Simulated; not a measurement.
We consider AlCl₃ (C2/m, No. 12), described by r²SCAN-D4 (plane waves, PAW).

Numerical settings: plane-wave cutoff 560 eV, 8×8×6 k mesh (along the axes of the cell as run), Fermi–Dirac smearing 0.01 eV, scalar-relativistic PAW data made under PBE.

Computed points:

| V (Å³/atom) | E − E_lowest (meV/atom) | P (GPa) |
|---|---|---|
| 21.477 | 2.26 | 0.871 |
| 21.924 | 0.52 | 0.386 |
| 22.372 | 0.00 | 0.000 |
| 22.819 | 0.44 | -0.299 |
| 23.267 | 1.60 | -0.522 |

Q: What bulk modulus B0 and pressure derivative B′ does a third-order Birch–Murnaghan fit give?

A: V0 = 22.372 Å³/atom, B0 = 17.0 GPa, B′ = 11.8 (fit to the energies at full precision).

Shape and atoms are relaxed at each volume.

Note: the bulk modulus comes from volumes at which shape and atoms were relaxed.

Static lattice: no zero-point or thermal effects.
